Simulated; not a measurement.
# A computed series for TiC: response to strain

Start from TiC in the rock salt structure (space group Fm-3m, No. 225; relaxed with 0.1 eV smearing).

```
CELL_PARAMETERS angstrom
      0.00000     2.13046     2.13046
      2.13046     0.00000     2.13046
      2.13046     2.13046     0.00000
ATOMIC_POSITIONS crystal
  Ti 0.00000 0.00000 0.00000
  C  0.50000 0.50000 0.50000
```

Cartesian axes are those of the cell as printed.

Strains are applied to the cell and any free atomic positions relax; under biaxial strain the out-of-plane vector relaxes too.

Level of theory: LDA, PAW, 420 eV (spin-orbit coupling left out).

Candidates:
(a) biaxial strain −2.08 %, plane normal [111], relaxed out of plane
(b) biaxial strain −1.67 %, plane normal [111], relaxed out of plane
(c) biaxial strain −1.25 %, plane normal [111], relaxed out of plane

Notes on the quantities. energy relative to the base: free energy F.

Question: Order them by energy relative to the base, lowest first.

Answer: (c) biaxial strain −1.25 %, plane normal [111], relaxed out of plane (+5.6 meV/atom), (b) biaxial strain −1.67 %, plane normal [111], relaxed out of plane (+10 meV/atom), (a) biaxial strain −2.08 %, plane normal [111], relaxed out of plane (+16 meV/atom)

Stability against distortions was not tested. All final runs are without spin polarisation.
